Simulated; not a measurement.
## Response to strain in KZnF3

The reference is KZnF₃ in the cubic perovskite structure (space group Pm-3m, No. 221; a = 4.052 Å).

Strains are applied to the cell and any free atomic positions relax.

Method: PBEsol (plane waves to 420 eV, PAW, no SOC).

| isotropic strain (%) | band gap (eV) |
|---|---|
| 0 | 3.71 |
| 0.6 | 3.66 |
| 1.2 | 3.62 |
| 1.8 | 3.57 |
| 2.4 | ? |
| 3 | 3.49 |

Task: Fit E_g = E₀ + Dε (ε in %) to the rows shown and predict the withheld row.

Result: Least squares on the printed values gives E₀ = 3.71 eV, D = -73.2 meV per % of strain (largest residual 0.00 eV); this predicts 3.53 eV, and the run gives 3.53 eV, in agreement.

Stability against distortions was not tested. Many cubic perovskites are stable only at high temperature; tilts and polar distortions were not tested.

The program is a first-principles code.
